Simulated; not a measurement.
The reference is Cu3SbS4 (space group I-42m, No. 121).

```
CELL_PARAMETERS angstrom
     -2.66991     2.66991     5.31753
      2.66991    -2.66991     5.31753
      2.66991     2.66991    -5.31753
ATOMIC_POSITIONS crystal
  S  0.59913 0.59913 0.46589
  S  0.40087 0.86676 0.00000
  S  0.13324 0.13324 0.53411
  S  0.86676 0.40087 0.00000
  Sb 0.00000 0.00000 0.00000
  Cu 0.25000 0.75000 0.50000
  Cu 0.75000 0.25000 0.50000
  Cu 0.50000 0.50000 0.00000
```

Cartesian axes are those of the cell as printed.

Computed with Kohn–Sham DFT with the PBEsol functional, run with PAW and 420 eV plane waves, no SOC.

Modification: the cell is scaled by 0.9850 in all directions; the atoms relax in the strained cell.

### Question
Predict the stress tensor and what it implies for the stiffness.

### Answer
Stress of the strained cell less that of the base (GPa, compression positive):
```
    4.1     0.0     0.0
    0.0     4.1     0.0
    0.0     0.0     4.1
```

Then B = −ΔP/(ΔV/V₀) with ΔV/V₀ = -0.0443 gives secant stiffness values (nonlinear terms included at this strain): B (at held cell shape, above the free-shape value) ≈ 93 GPa.

As a check, the harmonic strain energy −½ V₀ Δσ:ε is 11 meV/atom; the computed energy rise is 10 meV/atom.

Stability against distortions was not tested. The final runs are not spin-polarised. PBEsol leaves both cells without a band gap, whereas real Cu3SbS4 (famatinite) is a semiconductor, so the stress and stiffness here are those of a falsely metallic state.
